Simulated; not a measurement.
Structure of amorphous Hf$_{18}$O$_{30}$N$_{4}$ (periodic cell):

```
Hf9N2O15
1.0
    9.03569    -0.24424    -0.23687
   -0.24424     8.90259     0.06573
   -0.23687     0.06573     8.41484
Hf O N
18 30 4
Direct
  0.16661   0.05958   0.40804
  0.55396   0.27195   0.43476
  0.86817   0.69922   0.88027
  0.23246   0.34917   0.94089
  0.12243   0.78439   0.14292
  0.40738   0.06254   0.02513
  0.97238   0.08553   0.83428
  0.80082   0.04445   0.17401
  0.50644   0.90296   0.37545
  0.67815   0.30311   0.90404
  0.91222   0.41058   0.61564
  0.60427   0.92840   0.74887
  0.21708   0.80507   0.69248
  0.50826   0.59015   0.10201
  0.90804   0.40165   0.20585
  0.25382   0.46996   0.36726
  0.89980   0.85021   0.53100
  0.49731   0.57865   0.70541
  0.36292   0.55995   0.90050
  0.10575   0.76916   0.89799
  0.76761   0.35850   0.40863
  0.54516   0.79717   0.17224
  0.74490   0.91696   0.37290
  0.28330   0.64877   0.21287
  0.63137   0.05523   0.95165
  0.56485   0.06791   0.56106
  0.31919   0.90255   0.50233
  0.54279   0.37291   0.65185
  0.92318   0.92017   0.04470
  0.38367   0.90597   0.83191
  0.14812   0.38266   0.15160
  0.62405   0.70636   0.88325
  0.48015   0.46370   0.31274
  0.30736   0.24773   0.42874
  0.95238   0.61507   0.10528
  0.55787   0.10863   0.24710
  0.28254   0.96893   0.20783
  0.57295   0.75578   0.56907
  0.96378   0.65767   0.64286
  0.78355   0.49535   0.78827
  0.08465   0.33625   0.75074
  0.03803   0.45794   0.41921
  0.81433   0.21518   0.71810
  0.29659   0.60144   0.58424
  0.97181   0.13935   0.31797
  0.04508   0.83933   0.35149
  0.69317   0.46472   0.08919
  0.18618   0.11951   0.94728
  0.44741   0.28216   0.97083
  0.07840   0.99034   0.62874
  0.86490   0.23549   0.03702
  0.82630   0.90047   0.75309
```

Methods: PBE, scalar-relativistic without spin-orbit coupling; r2SCAN, scalar-relativistic without spin-orbit coupling; HSE06, scalar-relativistic without spin-orbit coupling; PBE0, scalar-relativistic without spin-orbit coupling. Neutral PBE cell, which sets geometry, pressure and energy: sampling: a 2×2×2 Γ-centred mesh; Fermi-Dirac width 0.02 eV; no spin polarisation. Exact exchange is cut at the faces of this 8 Å cell, which leaves hybrid gaps a finite-size error.

A CHGNet melt-quench gave the starting glass, which DFT then relaxed. O and N atoms were pushed apart during the dynamics, to hinder bonds among them. The hot cell started wider than the set density and was brought back towards it in steps. It is the lowest in DFT energy of 4 quenches. It is a model cell: composition and starting density were chosen by hand, and all elements were melted together. No dispersion term was used. Cooling ran many orders faster than in experiment, which tends to leave more defects and strain. A cell of this size samples the disorder only roughly. Volume and shape were free in the relaxation.

### Question
Give the pressure and the spacing of the highest filled and lowest empty levels.

### Answer

```yaml
Pressure on a 2×2×2 Γ-centred mesh: 0.03 GPa
Largest force and stress component on that mesh (the relaxation ran on one k-point at (1/4, 1/4, 1/4)): 0.05 eV/Å and 0.1 GPa
Level gap on a 2×2×2 Γ-centred mesh (PBE): 3.05 eV
Level gap at the zone centre (PBE): 3.14 eV
Level gap at the zone centre (r2SCAN): 3.53 eV
Level gap at the zone centre (HSE06): 4.42 eV
Level gap at the zone centre (PBE0): 5.18 eV
Distance between the nearest levels spread over more than a fifth of the atoms or a third of the atoms of their main element (six at least) (PBE, zone centre): 3.24 eV
```

### Question
At PBE and the zone centre, how localised are the states just below and above the Fermi level (participation number: the atoms over which a state spreads)?

### Answer
The highest filled state is spread over 3.3 atoms' worth, largest on N49, with weights by element (charge in smoothed Voronoi cells) N 0.56, O 0.34, Hf 0.11. The lowest empty state is spread over 14.6 atoms' worth, largest on Hf18, with weights by element (charge in smoothed Voronoi cells) Hf 0.60, O 0.35, N 0.05.

At PBE the levels at the filled edge of the gap are localised (band-tail or defect states).

Bonds are counted up to Hf-Hf 3.34 Å, Hf-O 2.70 Å, Hf-N 2.71 Å, O-O 1.58 Å, O-N 1.64 Å, N-N 1.70 Å. Two cations that share two anions don't count as bonded, nor two that share one unless they lie closer than Hf-Hf 3.25 Å.
